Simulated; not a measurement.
Surface: Si(100) 2x1 dimer surface, one row of 4 dimers, 5 layers, bottom layer H-capped and fixed, every top atom capped by H; cell 7.7 x 15.3 Å; two neighbouring H replaced by SH; about 5 Å thick over the host's atoms, 24 atoms held; the lower dihydride is canted and the layers over it are shifted sideways by a few tenths of an Å, alike in all states. Computed with PBE-D3(BJ) (plane waves to 420 eV, PAW). Sampling: 2x1x1 k points. The slab states were run without spin polarisation. Slab thickness, cell and mesh are as stated and are not converged limits. Energies are static: no zero-point or thermal part. Each state was relaxed from one prepared geometry.

End state of this step: the surface fragment of SiF4 exchanges a second ligand with a neighbouring S-H group. Atoms near the product:

```
atom     x (Å)   y (Å)   z (Å)
------  ------  ------  ------
Si(32)   1.668   8.304   7.584
Si(33)   1.675  12.173   7.632
Si(34)   4.126   8.293   7.585
Si(35)   4.070  12.170   7.641
H(60)    1.108  12.196   9.014
H(61)    4.619  12.187   9.030
S(62)    4.948   7.933   9.592
S(64)    0.944   8.113   9.663
H(65)    2.193   9.768  10.313
Si(a0)  -0.963   9.095   9.784
F(a1)   -0.967   9.666  11.273
F(a2)   -0.977  10.345   8.780
F(a4)    2.774  10.521  10.388
```

Q: What energy does it take to move HF into the gas, one a cell, with the surface relaxed behind it, and what are its closest contacts before it leaves?

A: 0.30 eV. Its closest contacts to the rest of the cell: H(65)...S(64) 2.17 Å, F(a4)...H(60) 2.73 Å, F(a4)...H(61) 2.83 Å.
